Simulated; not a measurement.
A hypothetical phase is included: elements placed on a structure type, which no database files for this compound.

By PBEsol, the system below comes out a metal.

Number of open channels of spin up (imposed ferromagnetic order) at the Fermi level over the two-dimensional zone of Ni (Pm-3m, simple cubic, 1 atom a cell, 12.3 Å³ an atom, -4 GPa at this level), current along the normal of (110), in fractions of the in-plane reciprocal vectors; no spin-orbit coupling.

All values below come from PBEsol (plane waves, PAW).

```
|6666000003366666600000006666663300000666|
|6666000033333666666000666666333330000666|
|6666000333333336666666666633333333000666|
|6666603333333333333333333333333333306666|
|6666633333333333333333333333333333336666|
|3336933333333333333333333333333333339633|
|3333933333333333333333333333333333339333|
|6669663333333333333333333333333333366966|
|9999666666666666633333336666666666666999|
|9999966666666666666666666666666666669999|
|9999966666666666666666666666666666669999|
|9999966666666666666666666666666666669999|
|9999966666666666666666666666666666669999|
|9999966666666666666666666666666666669999|
|9999966666666666666666666666666666669999|
|6669663333333333333333333333333333366966|
|3333933333333333333333333333333333339333|
|3336933333333333333333333333333333339633|
|6666633333333333333333333333333333336666|
|6666603333333333333333333333333333306666|
|6666603333333333336666633333333333306666|
|6666000033333666666000666666333330000666|
|6666000003366666600000006666663300000666|
|6666000000666666000000000666666000000666|
```
Scale: ten equal steps from 0 (start of '0') to 3 (end of '9'), in the order '0123456789'; x runs from -0.500 to 0.475, y from -0.500 (bottom) to 0.464 (top).

Q: The cell's area is 7.53 Å². Estimate the mean number of channels and the conductance per area of one spin.

A: Mean 1.51 channels, 9 % of the zone closed; G/A = 3.874 × 10⁻⁵ S × 1.51 / 7.53 Å² = 0.78 × 10¹⁵ S/m².
